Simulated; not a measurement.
Terminations of the (110) surface of bcc Ta, measured from the surface 'clean 1x1'. Atoms come from or go to: Ge: germanium, In: tetragonal indium, Ir: fcc Ir, Mo: bcc Mo, Pd: fcc Pd, Sc: hcp Sc, Ta: bcc Ta, Te: trigonal Te, W: bcc W. ΔE is the energy of forming the row's surface from that one (negative: more stable at these reservoirs); the vacuum level's shift is aligned on the shared bottom. No zero-point or thermal terms. These are constructed structures in small cells; real faces may alloy, dewet or reconstruct in larger ones, and not all known structures of the face are among them. Slabs of six planes (about 12 Å) before anything is added or removed, Fermi-Dirac smearing of 0.1 eV. Bottom of the slabs: a bare face, its two planes held. Relaxed from the named starts with such symmetry as they have, on meshes of like density; energies extrapolated to zero smearing; no spin-orbit coupling, no U. Spin-polarised runs, if any, are marked in brackets, and their order is one that fits the cell; the others ran without spin. A dash marks a value that is undefined for that row (no clear gap, or no work function of a gapped slab) or was not read reliably on its mesh.

Method: PBE (plane waves to 420 eV, PAW).

```json
[
 {"surface": "a cell of two sites (a+b, b-a) layer of Te, one a cell, on the site that continues the host's stacking", "atoms added per 1x1": "+0.5 Te", "ΔE per 1x1 (eV)": "(withheld)", "shift of the vacuum level (eV)": "-0.32", "work function (eV)": "4.41"},
 {"surface": "a layer of Pd in place of the second plane", "atoms added per 1x1": "+1 Pd, -1 Ta", "ΔE per 1x1 (eV)": "-0.17", "shift of the vacuum level (eV)": "0.06", "work function (eV)": "4.79"},
 {"surface": "a pseudomorphic layer of W in the host's stacking", "atoms added per 1x1": "+1 W", "ΔE per 1x1 (eV)": "0.34", "shift of the vacuum level (eV)": "-0.05", "work function (eV)": "4.68"},
 {"surface": "a layer of Mo in place of the third plane", "atoms added per 1x1": "+1 Mo, -1 Ta", "ΔE per 1x1 (eV)": "-0.18", "shift of the vacuum level (eV)": "0.07", "work function (eV)": "4.79"},
 {"surface": "clean 1x1", "atoms added per 1x1": "none", "ΔE per 1x1 (eV)": "0.00", "shift of the vacuum level (eV)": "0.00", "work function (eV)": "4.72"},
 {"surface": "a layer of Ir in place of the second plane", "atoms added per 1x1": "+1 Ir, -1 Ta", "ΔE per 1x1 (eV)": "(withheld)", "shift of the vacuum level (eV)": "-0.16", "work function (eV)": "4.57"},
 {"surface": "p(2x2), one Ta site of the top plane empty", "atoms added per 1x1": "-0.25 Ta", "ΔE per 1x1 (eV)": "0.38", "shift of the vacuum level (eV)": "-0.66", "work function (eV)": "4.06"},
 {"surface": "a layer of Sc in place of the third plane", "atoms added per 1x1": "+1 Sc, -1 Ta", "ΔE per 1x1 (eV)": "0.52", "shift of the vacuum level (eV)": "-0.03", "work function (eV)": "4.70"},
 {"surface": "a cell of two sites (a+b, b-a) surface alloy, Ge on one Ta site of the top plane", "atoms added per 1x1": "+0.5 Ge, -0.5 Ta", "ΔE per 1x1 (eV)": "-0.66", "shift of the vacuum level (eV)": "-0.64", "work function (eV)": "4.09"},
 {"surface": "a cell of two sites (a+b, b-a) layer of In, one a cell, on the site that continues the host's stacking", "atoms added per 1x1": "+0.5 In", "ΔE per 1x1 (eV)": "-0.30", "shift of the vacuum level (eV)": "-0.39", "work function (eV)": "4.34"},
 {"surface": "a cell of two sites (a+b, b-a), one Ta site of the top plane empty", "atoms added per 1x1": "-0.5 Ta", "ΔE per 1x1 (eV)": "0.52", "shift of the vacuum level (eV)": "-1.43", "work function (eV)": "3.31"},
 {"surface": "a layer of W in place of the second plane", "atoms added per 1x1": "-1 Ta, +1 W", "ΔE per 1x1 (eV)": "(withheld)", "shift of the vacuum level (eV)": "-0.10", "work function (eV)": "4.63"}
]
```

Task: Some entries are withheld; supply them.

Result: 
- a cell of two sites (a+b, b-a) layer of Te, one a cell, on the site that continues the host's stacking, ΔE per 1x1 (eV): -1.16
- a layer of Ir in place of the second plane, ΔE per 1x1 (eV): -0.47
- a layer of W in place of the second plane, ΔE per 1x1 (eV): -0.02
